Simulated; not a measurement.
## fcc Cu (1 1 0) on cubic ZrO2 (1 1 0) (film strained to the substrate, faces as cut)

A periodic stack without vacuum, fcc Cu (1 1 0) on cubic ZrO2 (1 1 0) (film strained to the substrate, faces as cut): substrate slab O16Zr8, film Cu16, surface cells [[0, -1], [1, -1]] and [[1, 0], [1, 2]], film strained by -0.3 and -0.3 %, faces OZr/OZr and Cu/Cu as cut (like faces can put a slab off its formula).

The start was prepared with a machine-learned potential, and the result is one local minimum, with the in-plane cell held and forces under 0.04 eV/Å; the film can end far from its bulk form. The oxide was cut from cubic ZrO2 but didn't stay cubic: its oxygen rows have shifted along [001], in opposite directions in successive layers, as in tetragonal ZrO2.

These are PBE (plane waves to 420 eV, PAW) values and carry that method's errors. Scalar-relativistic, without spin–orbit coupling; the runs are not spin-polarised; PBE gaps are too small against experiment. Its k-point mesh 9×5×1, Fermi–Dirac width 0.05 eV.

| Item | Result |
|---|---|
| interface area | 18.5 Å² |
| period | 25.85 Å |
| gaps between the outermost planes at the two interfaces | 2.01 and 2.01 Å |
| Cu–Zr contacts across the interfaces within 1.22 times the sum of covalent radii | 10, mean 3.21 Å |
| Cu–O contacts across the interfaces within 1.22 times the sum of covalent radii | 4, mean 2.04 Å |

```
Cu2ZrO2
1.0
    3.61708     0.00124    -0.05993
    3.61803     5.11481     0.09929
   -3.15048    -1.29691    25.87719
O Zr Cu
16 8 16
Direct
  0.68270   0.18355   0.10333
  0.07314   0.22383   0.03336
  0.58713   0.71098   0.03439
  0.18074   0.68850   0.10611
  0.76010   0.24957   0.24783
  0.11048   0.33141   0.17945
  0.61046   0.82784   0.17579
  0.25792   0.75274   0.24875
  0.85160   0.29669   0.38758
  0.20225   0.37835   0.31925
  0.70516   0.87490   0.31864
  0.35210   0.80071   0.39182
  0.87865   0.41608   0.53478
  0.26992   0.45553   0.46483
  0.77209   0.95000   0.46162
  0.36395   0.92939   0.53350
  0.39929   0.96118   0.09755
  0.35635   0.44820   0.04138
  0.45782   0.04766   0.24359
  0.41615   0.52871   0.18247
  0.54498   0.10028   0.38458
  0.50447   0.58065   0.32380
  0.59591   0.19117   0.52647
  0.55398   0.67741   0.47066
  0.24092   0.68342   0.66046
  0.73926   0.18247   0.65829
  0.45082   0.92574   0.61252
  0.94673   0.43121   0.61383
  0.83005   0.19295   0.75945
  0.33084   0.69279   0.76024
  0.03535   0.43773   0.70958
  0.53466   0.93786   0.70893
  0.41934   0.70294   0.85920
  0.91856   0.20316   0.85855
  0.62332   0.94794   0.80788
  0.12420   0.44773   0.80868
  0.00730   0.20945   0.95433
  0.50290   0.71517   0.95557
  0.21451   0.45838   0.90985
  0.71277   0.95763   0.90767
```
